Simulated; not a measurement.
A calculation on rock-salt LaSe returned lattice constant a 6.019 Å, bulk modulus 77.1 GPa.

Which level of theory produced these numbers?
(A) PBE0
(B) PBE+SOC
(C) PBEsol+SOC
(D) LDA

C, PBEsol+SOC

The others give: LDA 5.976 Å, 82.2 GPa; PBE0 6.077 Å, 75.4 GPa; PBE+SOC 6.106 Å, 68.5 GPa.

Unless a cell is named, each level is at its own relaxed cell (LDA 26.68, PBE+SOC 28.46, PBE0 28.06, PBEsol+SOC 27.26 Å³/atom).

The program's density-functional and Hartree–Fock values are scalar-relativistic unless marked +SOC, with PAW data made under PBE.
